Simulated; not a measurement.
Starting geometry of a relaxation of a model of amorphous Ge36Se72, as a machine-learned potential (CHGNet) left it. It is a model cell: composition and starting density were chosen by hand, and all elements were melted together.

```yaml
crystal:
  lattice:
    - [14.59554, 0.00000, 0.00000]
    - [0.00000, 14.59554, 0.00000]
    - [0.00000, 0.00000, 14.59554]
  atoms:
    - { symbol: Ge, position: [0.31672, 0.57330, 0.69428] }
    - { symbol: Ge, position: [0.35457, 0.97600, 0.10639] }
    - { symbol: Ge, position: [0.64704, 0.98313, 0.65011] }
    - { symbol: Ge, position: [0.11405, 0.12462, 0.13151] }
    - { symbol: Ge, position: [0.35358, 0.12758, 0.31662] }
    - { symbol: Ge, position: [0.72246, 0.93649, 0.05853] }
    - { symbol: Ge, position: [0.49542, 0.86080, 0.30142] }
    - { symbol: Ge, position: [0.00385, 0.82756, 0.89282] }
    - { symbol: Ge, position: [0.72600, 0.18324, 0.98108] }
    - { symbol: Ge, position: [0.75665, 0.41536, 0.90590] }
    - { symbol: Ge, position: [0.06746, 0.90257, 0.54691] }
    - { symbol: Ge, position: [0.38616, 0.31483, 0.67366] }
    - { symbol: Ge, position: [0.52992, 0.48930, 0.21329] }
    - { symbol: Ge, position: [0.78758, 0.27720, 0.44538] }
    - { symbol: Ge, position: [0.86720, 0.00169, 0.85692] }
    - { symbol: Ge, position: [0.48322, 0.72847, 0.64210] }
    - { symbol: Ge, position: [0.99566, 0.47730, 0.88483] }
    - { symbol: Ge, position: [0.62151, 0.72987, 0.11799] }
    - { symbol: Ge, position: [0.73821, 0.71065, 0.62068] }
    - { symbol: Ge, position: [0.18923, 0.64673, 0.98107] }
    - { symbol: Ge, position: [0.71174, 0.05761, 0.43492] }
    - { symbol: Ge, position: [0.58509, 0.32382, 0.74220] }
    - { symbol: Ge, position: [0.92146, 0.71702, 0.43175] }
    - { symbol: Ge, position: [0.45765, 0.10990, 0.50844] }
    - { symbol: Ge, position: [0.15350, 0.36994, 0.25473] }
    - { symbol: Ge, position: [0.11113, 0.12242, 0.68813] }
    - { symbol: Ge, position: [0.03189, 0.54013, 0.38639] }
    - { symbol: Ge, position: [0.24870, 0.06940, 0.88453] }
    - { symbol: Ge, position: [0.28381, 0.51263, 0.11282] }
    - { symbol: Ge, position: [0.81459, 0.51718, 0.73978] }
    - { symbol: Ge, position: [0.96748, 0.06933, 0.36141] }
    - { symbol: Ge, position: [0.25191, 0.73098, 0.56984] }
    - { symbol: Ge, position: [0.15317, 0.87495, 0.03475] }
    - { symbol: Ge, position: [0.41982, 0.62186, 0.40072] }
    - { symbol: Ge, position: [0.12067, 0.26884, 0.83188] }
    - { symbol: Ge, position: [0.67883, 0.35849, 0.25033] }
    - { symbol: Se, position: [0.75050, 0.11513, 0.82516] }
    - { symbol: Se, position: [0.16753, 0.26984, 0.38798] }
    - { symbol: Se, position: [0.27851, 0.42275, 0.74607] }
    - { symbol: Se, position: [0.26043, 0.22867, 0.91460] }
    - { symbol: Se, position: [0.18410, 0.12201, 0.32022] }
    - { symbol: Se, position: [0.87420, 0.77556, 0.68939] }
    - { symbol: Se, position: [0.53755, 0.33195, 0.16630] }
    - { symbol: Se, position: [0.37025, 0.83997, 0.60720] }
    - { symbol: Se, position: [0.12226, 0.28827, 0.66840] }
    - { symbol: Se, position: [0.41199, 0.26282, 0.38154] }
    - { symbol: Se, position: [0.46253, 0.85489, 0.13016] }
    - { symbol: Se, position: [0.24881, 0.79190, 0.92905] }
    - { symbol: Se, position: [0.02293, 0.62935, 0.52669] }
    - { symbol: Se, position: [0.39329, 0.12654, 0.15678] }
    - { symbol: Se, position: [0.31474, 0.54059, 0.95377] }
    - { symbol: Se, position: [0.78880, 0.99876, 0.29477] }
    - { symbol: Se, position: [0.22323, 0.90700, 0.17965] }
    - { symbol: Se, position: [0.70464, 0.54919, 0.62213] }
    - { symbol: Se, position: [0.45712, 0.23248, 0.79852] }
    - { symbol: Se, position: [0.40449, 0.59444, 0.19820] }
    - { symbol: Se, position: [0.48686, 0.03608, 0.65284] }
    - { symbol: Se, position: [0.50325, 0.41972, 0.62564] }
    - { symbol: Se, position: [0.75446, 0.49379, 0.18110] }
    - { symbol: Se, position: [0.00597, 0.24309, 0.08039] }
    - { symbol: Se, position: [0.00122, 0.82110, 0.06146] }
    - { symbol: Se, position: [0.11202, 0.02905, 0.97467] }
    - { symbol: Se, position: [0.05817, 0.87704, 0.70329] }
    - { symbol: Se, position: [0.98710, 0.38181, 0.43354] }
    - { symbol: Se, position: [0.15905, 0.62162, 0.13976] }
    - { symbol: Se, position: [0.60993, 0.46912, 0.35735] }
    - { symbol: Se, position: [0.63362, 0.55462, 0.08755] }
    - { symbol: Se, position: [0.00625, 0.01557, 0.20991] }
    - { symbol: Se, position: [0.93868, 0.88682, 0.44222] }
    - { symbol: Se, position: [0.94170, 0.63521, 0.28668] }
    - { symbol: Se, position: [0.99938, 0.15000, 0.81321] }
    - { symbol: Se, position: [0.27561, 0.35283, 0.14557] }
    - { symbol: Se, position: [0.62152, 0.80342, 0.70674] }
    - { symbol: Se, position: [0.99713, 0.34922, 0.20183] }
    - { symbol: Se, position: [0.81146, 0.35102, 0.76323] }
    - { symbol: Se, position: [0.84189, 0.42912, 0.48509] }
    - { symbol: Se, position: [0.84461, 0.13442, 0.51079] }
    - { symbol: Se, position: [0.07682, 0.07117, 0.53332] }
    - { symbol: Se, position: [0.18424, 0.51639, 0.32938] }
    - { symbol: Se, position: [0.24136, 0.02957, 0.72512] }
    - { symbol: Se, position: [0.85486, 0.02863, 0.02480] }
    - { symbol: Se, position: [0.62015, 0.93842, 0.92971] }
    - { symbol: Se, position: [0.65692, 0.18828, 0.65075] }
    - { symbol: Se, position: [0.77508, 0.78494, 0.09061] }
    - { symbol: Se, position: [0.29495, 0.57014, 0.52376] }
    - { symbol: Se, position: [0.88649, 0.43474, 0.00378] }
    - { symbol: Se, position: [0.58805, 0.07953, 0.00704] }
    - { symbol: Se, position: [0.03260, 0.63879, 0.92286] }
    - { symbol: Se, position: [0.65126, 0.91925, 0.49400] }
    - { symbol: Se, position: [0.35982, 0.76772, 0.34838] }
    - { symbol: Se, position: [0.62772, 0.32373, 0.94614] }
    - { symbol: Se, position: [0.12231, 0.39371, 0.94227] }
    - { symbol: Se, position: [0.83060, 0.82223, 0.84482] }
    - { symbol: Se, position: [0.64105, 0.29440, 0.52741] }
    - { symbol: Se, position: [0.32714, 0.21380, 0.55706] }
    - { symbol: Se, position: [0.97800, 0.52637, 0.72736] }
    - { symbol: Se, position: [0.16909, 0.81256, 0.45314] }
    - { symbol: Se, position: [0.37744, 0.99549, 0.41506] }
    - { symbol: Se, position: [0.60888, 0.73533, 0.28160] }
    - { symbol: Se, position: [0.79047, 0.24417, 0.28346] }
    - { symbol: Se, position: [0.19481, 0.68464, 0.71658] }
    - { symbol: Se, position: [0.37747, 0.98753, 0.94115] }
    - { symbol: Se, position: [0.54508, 0.66840, 0.50272] }
    - { symbol: Se, position: [0.72892, 0.57538, 0.86921] }
    - { symbol: Se, position: [0.75952, 0.71809, 0.45618] }
    - { symbol: Se, position: [0.65665, 0.99871, 0.19913] }
    - { symbol: Se, position: [0.57922, 0.14285, 0.38863] }
    - { symbol: Se, position: [0.46063, 0.61618, 0.76041] }
```

The numbers are results of PBE, scalar-relativistic without spin-orbit coupling, PAW (unnamed code default set, large-core Se) (plane waves to 420 eV), not measurements. Sampling: the zone centre alone; Fermi-Dirac width 0.05 eV; no spin polarisation. The cell may change its shape at fixed volume.

Cut-offs for bonds: Ge-Ge 2.85 Å, Ge-Se 2.94 Å, Se-Se 2.76 Å.

Task: What does the relaxation do?

Result: The energy falls by 92 meV/atom in 63 steps, and the largest force component goes from 0.97 to 0.030 eV/Å. The run converged. Stress components of up to 1.3 GPa stay. Mean coordination at one set of cut-offs (metal atoms count anions alone where O, N, F or Cl are present): Ge 3.69 to 3.81, Se 2.07 to 2.15.

Task: Which 6 atoms move most, and how (Å, apart from the cell's own change and a common shift)?

Result: 
```
atom     dx     dy     dz
----  -----  -----  -----
Ge31  -1.27   0.80  -2.41
Se56   0.37  -0.98  -2.16
Se66  -2.21   0.74  -0.40
Se37   0.99  -1.13  -1.00
Ge24   1.11  -1.28   0.10
Ge9    0.94  -0.51  -1.19
```
